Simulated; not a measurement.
Take MoS₂ in the 3R-MoS2 type structure (space group R3m, No. 160; layered, stacked along the Cartesian z axis) as the base.

```
MoS2
1.0
    1.55780     0.89940     5.78545
   -1.55780     0.89940     5.78545
    0.00000    -1.79879     5.78545
Mo S
1 2
Direct
  0.00004   0.00004   0.00004
  0.75647   0.75647   0.75647
  0.57679   0.57679   0.57679
```

Cartesian axes are those of the cell as printed.

Level of theory: PBEsol-D3(BJ) (plane waves to 420 eV, PAW, no SOC).

Perturbation: biaxial strain −4.68 %, plane normal [001], relaxed out of plane (Cartesian); in-plane vectors clamped, the third vector and the atoms free.

Problem. Estimate the effect on the energy relative to the base and out-of-plane strain.

Solution. The energy rises by 75 meV/atom; the out-of-plane strain amounts to +2.81 %.

Whether these cells are dynamically stable was not tested.

The program is a code for electronic structure.
